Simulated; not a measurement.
Consider F vacancy in InF3 (R-3c), charge state +1. All values below come from PBE, PAW (plane waves to 420 eV).

Cell of 96 host sites held at the relaxed PBE lattice; the Γ point alone; Fermi-Dirac width 0.01 eV, spin-restricted; finite-size errors left in. Static, classical nuclei. The charge state is imposed; whether it is stable for some Fermi level was not computed. Forms of the defect that were not tried may lie lower.

One image of a converged migration path:

```xyz
95
Lattice="11.1483 0.0000 0.0000 -5.5741 9.6547 0.0000 0.0000 0.0000 14.5972" Properties=species:S:1:pos:R:3 pbc="T T T"
In     0.1442     3.1477     2.6151
In    -2.8021     8.0347     2.4067
In     5.5834     3.1966     2.4611
In     2.7714     8.1084     2.4681
In    -0.0088     0.0351    -0.0809
In    -2.9828     4.7636    -0.1488
In     5.5672     0.0048    -0.0181
In     2.8406     4.8464     0.0361
F     -3.9644     9.3680     1.2125
F      4.5678     4.5417     1.2010
F      1.6545     9.3838     1.2322
F      1.1331     1.6999     3.6676
F     -1.6749     6.7109     3.5979
F      6.7136     1.9126     3.6640
F      3.8983     6.7750     3.6266
F     -0.7356     2.3032     0.9952
F     -3.2322     6.2929     1.2341
F      5.0037     1.6275     1.2026
F      2.2726     6.4930     1.2201
F      3.4003    -0.0506     3.6539
F      0.5594     4.9210     3.5747
F      8.9776     0.0742     3.6496
F      6.1612     4.8163     3.6508
F      1.7606     3.6017     1.3632
F     -1.1476     8.3480     1.1749
F      7.3519     3.4910     1.2540
F      4.4559     8.5849     1.2637
F     -1.6029     2.9794     3.7451
F     -4.4889     7.7111     3.5835
F      3.8707     2.8646     3.6395
F      1.0853     7.8041     3.6839
In     0.0059    -0.0225     7.3271
In    -2.7954     4.8572     7.3151
In     5.5816    -0.0056     7.3379
In     2.7597     4.7954     7.2615
In     2.8430     1.5372     4.9167
In    -0.0335     6.4972     4.8945
In     8.3738     1.6275     4.9270
In     5.5680     6.4337     4.8655
F      4.5208     1.3462     6.1285
F      1.6635     6.1475     6.0725
F     10.0759     1.3190     6.1113
F      7.2649     6.1611     6.0714
F     -1.7073     3.5278     8.5283
F     -4.4801     8.3261     8.5618
F      3.8628     3.4456     8.4390
F      1.0593     8.2562     8.4961
F      2.1580     3.2107     5.9974
F     -0.6664     8.0932     6.0903
F      7.7568     3.2352     6.1106
F      4.9936     8.0497     6.0725
F      0.5958     1.5953     8.5304
F     -2.1853     6.4539     8.5360
F      6.2113     1.5944     8.5351
F      3.3754     6.3813     8.5048
F      1.7269     0.2507     6.1348
F     -1.1092     5.1435     6.0790
F      7.2645     0.2774     6.0981
F      4.4436     5.1068     6.0410
F      1.0852     4.5138     8.4990
F     -1.6622     9.3705     8.5939
F      6.6406     4.5658     8.5016
F      3.8550     9.3288     8.4929
In     2.7975     1.6330    12.1589
In     0.0305     6.3866    12.2015
In     8.3129     1.5786    12.0754
In     5.4944     6.4471    12.0806
In    -0.0132     3.2100     9.7274
In    -2.7862     8.0427     9.7742
In     5.5405     3.2239     9.6832
In     2.7545     7.9979     9.6911
F      1.6664     2.9300    10.9673
F     -1.1548     7.6869    11.0616
F      7.2237     2.9429    10.9207
F      4.4460     7.8118    10.9220
F      3.8663     0.3076    13.3896
F      1.1125     5.0982    13.4642
F      9.4424     0.3457    13.3742
F      6.5039     5.0523    13.3010
F      2.1777    -0.0180    11.0108
F     -0.5971     4.7926    10.9947
F      7.7118    -0.0528    10.9188
F      4.8884     4.8312    10.8823
F      3.3784     3.2210    13.4160
F      0.5815     8.0224    13.3979
F      8.9007     3.2342    13.2828
F      6.1440     8.0023    13.3771
F     -1.1195     1.8603    10.9139
F     -3.9028     6.6907    10.9587
F      4.4694     1.9065    10.9295
F      1.6944     6.6863    10.9577
F      1.1039     1.3745    13.4213
F     -1.5709     5.9880    13.5768
F      6.6720     1.3178    13.3596
F      3.8621     6.1776    13.3721
```
Cell charge +1.

**Question.** Which atoms (counted from 1) feel the largest forces?

**Answer.** 
| atom | element | Fx | Fy | Fz (eV/Å) |
|---|---|---|---|---|
| 16 | F | 0.20 | -0.52 | -0.01 |
| 5 | In | -0.05 | 0.13 | 0.08 |
| 87 | F | -0.07 | 0.08 | 0.05 |
| 6 | In | -0.07 | 0.06 | -0.04 |
| 21 | F | -0.05 | -0.04 | -0.04 |
